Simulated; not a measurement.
## Mg2Ge, response to strain

Base system: Mg2Ge in the anti-fluorite structure (space group Fm-3m, No. 225; a = 6.367 Å).

Strains are applied to the cell and any free atomic positions relax.

Calculations: r2SCAN, spin-orbit coupling left out.

| isotropic strain (%) | band gap (eV) |
|---|---|
| -5.76 | 0.27 |
| -3.12 | 0.36 |
| -1.25 | 0.41 |
| -0.76 | ? |
| 0 | 0.44 |

### Question
Fit E_g = E₀ + Dε (ε in %) to the rows shown and predict the withheld row.

### Answer
Least squares on the printed values gives E₀ = 0.44 eV, D = 29.6 meV per % of strain (largest residual 0.01 eV); this predicts 0.42 eV, and the run gives 0.42 eV, in agreement.

Stability against distortions was not tested. The zero or small gap of Mg2Ge under isotropic strain −5.76 % can change with the level of theory.
